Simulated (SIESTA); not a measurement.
# A short convergence ladder for InP (F-43m, 2 atoms in the cell)

```
InP
1.0
    0.00000     2.92619     2.92619
    2.92619     0.00000     2.92619
    2.92619     2.92619     0.00000
In P
1 1
Direct
  0.00000   0.00000   0.00000
  0.25000   0.25000   0.25000
```

Base method: LDA PW92, numerical atomic orbitals DZP, PseudoDojo LDA standard norm-conserving potentials (rewritten from UPF to PSML) in SIESTA.

Base settings: XC.functional = LDA; XC.authors = PW92; potentials = PseudoDojo LDA standard; PAO.BasisSize = DZP; PAO.EnergyShift = 0.005 Ry; MeshCutoff = 300 Ry; kgrid.MonkhorstPack = 7 7 7; OccupationFunction = FD; ElectronicTemperature = 0.02 eV; MaxSCFIterations = 150.

Core times come from one kind of shared machine, to one figure; runs under 30 s give none.

**The size of a vacancy's supercell**

On InP (F-43m, 4 atoms in the cell), and larger cells.

Steps: 2 x 1 x 1 supercell, one In atom taken out, nothing relaxed; 2 x 2 x 1 supercell, one In atom taken out, nothing relaxed; then 2 x 2 x 2 and 3 x 2 x 2 in the same way, with the mesh thinned roughly in proportion. The cells are neutral and run without spin polarization, though taking out one In atom leaves an odd number of electrons. The last step lengthens the cell along one axis only, so the vacancies stay as close along the other two.

Only quantities that move along the ladder and can be compared are tabulated.

```csv
atoms,energy of the cell with the vacancy less the whole one (holds the removed atom on the program's zero: only its change counts) (eV),core time / last (rough)
4,1806.620,0.2
8,1806.643,0.3
16,1806.632,0.7
24,1806.700,1
```

Smallest size that holds the energy of the cell with the vacancy less the whole one (holds the removed atom on the program's zero: only its change counts) within 0.05 eV: not settled: the last two steps still differ by 0.068 eV, over half the tolerance, so the ladder does not show it.

On the base run: the starting cell has typed, rounded lattice constants, without a prior relaxation at this level. Its lattice was rescaled by up to half a per cent. Values carry the incompleteness of an atom-centred basis.
